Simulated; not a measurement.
NiAs-type FeS (model structure)

These are r²SCAN (plane waves, hard PAW) values and carry that method's errors.

Settings: plane-wave cutoff 1060 eV, 18×18×8 k mesh (along the axes of the cell as run), Fermi–Dirac smearing 0.05 eV, ferromagnetic start, spin-polarised with parallel moments.

Cell (relaxed at this level):

```xyz
4
Lattice="3.4831 0.0000 0.0000 -1.7416 3.0165 0.0000 0.0000 0.0000 5.8841" Properties=species:S:1:pos:R:3 pbc="T T T"
Fe     0.0000     0.0000     0.0000
Fe     0.0000     0.0000     2.9421
S      0.0000     2.0110     1.4710
S      1.7416     1.0055     4.4131
```

| Item | Result |
|---|---|
| band gap | zero (no gap) |

Note: the magnetic order was assumed, not searched for or taken from measurement; the relaxation could raise the start's symmetry but not lower it, so the cell can be a saddle point.

Static lattice: no zero-point or thermal effects.

It cost very roughly 9 core-minutes of CPU time.

A model structure was made by putting elements into a prototype or built by hand; it is no filed structure, need not be a known phase, and can be a saddle point held by its symmetry.
